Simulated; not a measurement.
Input:

A slab with vacuum along the third vector:

```xyz
27
Lattice="4.6435 0.0000 0.0000 0.0000 4.6435 0.0000 0.0000 0.0000 28.0000" Properties=species:S:1:pos:R:3 pbc="T T T"
O      0.9929     3.6506     7.9967
O      3.6506     0.9929     7.9967
Ti     2.3217     2.3217     8.3293
O      1.3951     1.3951     9.5396
O      3.2484     3.2484     9.5396
Ti     0.0000     0.0000     9.2096
O      0.9186     3.7249    11.0135
O      3.7249     0.9186    11.0135
Ti     2.3217     2.3217    11.1691
O      1.4182     1.4182    12.5171
O      3.2253     3.2253    12.5171
Ti     0.0000     0.0000    12.4234
O      0.9137     3.7298    14.0000
O      3.7298     0.9137    14.0000
Ti     2.3217     2.3217    14.0000
O      1.4182     1.4182    15.4829
O      3.2253     3.2253    15.4829
Ti     0.0000     0.0000    15.5766
O      0.9186     3.7249    16.9865
O      3.7249     0.9186    16.9865
Ti     2.3217     2.3217    16.8309
O      1.3951     1.3951    18.4604
O      3.2484     3.2484    18.4604
Ti     0.0000     0.0000    18.7904
O      0.9929     3.6506    20.0033
O      3.6506     0.9929    20.0033
Ti     2.3217     2.3217    19.6707
```

Model: 27-atom slab, O18Ti9, 11.9 Å thick at the start, 4x4x1 mesh, Fermi-Dirac 0.025 eV, dipole correction, single point; on the structure that PBE left under its start's symmetry; no spin, no spin-orbit, no U.

Q: Give the electron affinity (the ionisation potential less the bulk band gap) at the level HSE06, at the PBE geometry run with an electronic-structure code.

A: 2.89 eV

Q: Give the highest filled level below the top vacuum level at the level HSE06, at the PBE geometry.

A: 6.68 eV

Q: Estimate the ionisation potential (bulk valence edge below the top vacuum level) that HSE06, at the PBE geometry returns for this input.

A: 6.23 eV

Q: What is the computed surface energy (mean of both faces) (HSE06, at the PBE geometry)?

A: 1.56 J/m^2
